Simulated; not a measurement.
Take Pb in the fcc (Cu type) structure (space group Fm-3m, No. 225; a = 5.0339 Å) as the base. Axes: x, y, z lie along the cube axes.

Perturbation: uniaxial strain ε_zz = −2.18 %, all other strain components held at zero, atoms relaxed at fixed cell.

Levels (PAW): PBE (420 eV, without spin-orbit coupling); PBE+SOC (420 eV, noncollinear with spin-orbit coupling).

The geometry is relaxed with PBE.

| Property | Result |
|---|---|
| PBE pressure | 1.0 GPa |

Q: What does PBE+SOC give at this geometry for the pressure?

A: The pressure grows by 0.17 GPa to 1.1 GPa.

Single points use the geometry relaxed with PBE. Differences between runs with and without spin-orbit coupling are approximate. Whether these cells are dynamically stable was not tested.
